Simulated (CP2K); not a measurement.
Input and output of a relaxation of the atoms for zinc-blende AlSb (R3m at the start, with one atom displaced; 2 atoms in the cell) (CP2K).

Method of the run: PBE, GPW, TZVP-MOLOPT-SR-GTH basis, GTH-PBE potentials (GTH_POTENTIALS) (CP2K 2026.2).

The change in words: one atom moved by 0.15 angstrom; EXTRAPOLATION: default → USE_GUESS; MAX_FORCE: default → 1E-4; RMS_FORCE: default → 6E-5. Reference geometry:
```
CELL_PARAMETERS angstrom
      4.32861     0.00000     0.00000
      2.16431     3.74869     0.00000
      2.16431     1.24956     3.53430
ATOMIC_POSITIONS crystal
  Al 0.00000 0.00000 0.00000
  Sb 0.25000 0.25000 0.25000
```

Reference input (self-consistent single point, DFT PBE, GPW, TZVP-MOLOPT-SR-GTH basis, GTH-PBE potentials (GTH_POTENTIALS)): CUTOFF = 400 Ry; REL_CUTOFF = 40 Ry; SMEAR/METHOD = FERMI_DIRAC; ELECTRONIC_TEMPERATURE = 116.05 K; KPOINTS/SCHEME = MONKHORST-PACK 4 4 4; GAMMA_CENTERED = T; XC_FUNCTIONAL = PBE; Al/BASIS_SET = TZVP-MOLOPT-SR-GTH-q3; Al/POTENTIAL = GTH-PBE-q3; Sb/BASIS_SET = TZVP-MOLOPT-SR-GTH-q5; Sb/POTENTIAL = GTH-PBE-q5; METHOD = GPW. This run's input differs from it in these lines:

```diff
@@ -2,3 +2,3 @@
   PROJECT scf
-  RUN_TYPE ENERGY_FORCE
+  RUN_TYPE GEO_OPT
   PRINT_LEVEL MEDIUM
@@ -14,2 +14,3 @@
       EPS_DEFAULT 1E-11
+      EXTRAPOLATION USE_GUESS
     &END QS
@@ -69,3 +70,3 @@
       SCALED
-      Al       0.00000000     0.00000000     0.00000000
+      Al       0.01414700     0.01414700     0.01414700
       Sb       0.25000000     0.25000000     0.25000000
@@ -88,2 +89,18 @@
 &END FORCE_EVAL
+&MOTION
+  &GEO_OPT
+    OPTIMIZER BFGS
+    MAX_ITER 60
+    MAX_FORCE 1E-4
+    RMS_FORCE 6E-5
+  &END GEO_OPT
+  &PRINT
+    &CELL ON
+    &END CELL
+    &RESTART OFF
+    &END RESTART
+    &RESTART_HISTORY OFF
+    &END RESTART_HISTORY
+  &END PRINT
+&END MOTION
```

Output, abridged:

```
 SCF WAVEFUNCTION OPTIMIZATION

  Step     Update method      Time    Convergence         Total energy    Change
     1 NoMix/Diag. 0.40E+00      -     0.47427546        -7.6926021497 -7.69E+00
     2 Broy./Diag. 0.40E+00      -     0.09378931        -7.5858156715  1.07E-01
     3 Broy./Diag. 0.40E+00      -     0.08858861        -7.5942156386 -8.40E-03
     4 Broy./Diag. 0.40E+00      -     0.00617349        -7.6094989523 -1.53E-02
     5 Broy./Diag. 0.40E+00      -     0.00120468        -7.6088913481  6.08E-04
     6 Broy./Diag. 0.40E+00      -     0.00157592        -7.6072065615  1.68E-03
   [... 2 lines left out ...]
     9 Broy./Diag. 0.40E+00      -     0.00000103        -7.6074222713 -1.33E-05
    10 Broy./Diag. 0.40E+00      -     0.00000103        -7.6074239596 -1.69E-06
    11 Broy./Diag. 0.40E+00      -     0.00000018        -7.6074250313 -1.07E-06
    12 Broy./Diag. 0.40E+00      -     0.00000006        -7.6074249948  3.66E-08
  *** SCF run converged in    12 steps ***

  Overlap energy of the core charge distribution:               0.00000000065540
  Self energy of the core charge distribution:                -17.59506497843850
  Core Hamiltonian energy:                                      3.68089621009364
  Hartree energy:                                               8.51073864356245
  Exchange-correlation energy:                                 -2.20399487062793
  Electronic entropic energy:                                  -0.00000000000000
  Fermi energy:                                                 0.15976354453825

  Total energy:                                                -7.60742499475494
  Total energy (extrapolated to T->0):                         -7.60742499475494

                     Mulliken Population Analysis

   [... lines left out ...]
  Fermi energy:                                                 0.15879563577945
  Total energy:                                                -7.60994298315904
  Fermi energy:                                                 0.15778789384486
  Total energy:                                                -7.61159274889087
 ***                    GEOMETRY OPTIMIZATION COMPLETED                      ***
  Fermi energy:                                                 0.15778789384486
  Total energy:                                                -7.61159274889087
   [... lines left out ...]
                     Mulliken Population Analysis

 #  Atom  Element  Kind  Atomic population                           Net charge
       1     Al       1          2.950858                              0.049142
       2     Sb       2          5.049142                             -0.049142
 # Total charge                              8.000000                  0.000000

 ENERGY| Total FORCE_EVAL ( QS ) energy [hartree]             -7.611592748890871
```

The run converged. 

Summary of the result:
| Quantity | Result |
|---|---|
| Free energy E − TS | -207.1220 eV |
| Top of the valence band (on the code's own zero) | 3.65 eV |
| Gap on the k-point mesh | 1.20 eV |
| Pressure | 3.38 GPa |
| Relaxation steps | 7 |

The starting cell has typed, rounded lattice constants, without a prior relaxation at this level. Its lattice was rescaled by up to half a per cent. For this run, on top of that: one atom moved by 0.15 angstrom. Spin-orbit coupling is off. Values carry the incompleteness of an atom-centred basis.

Cost on one core of a shared machine: roughly 70 s.
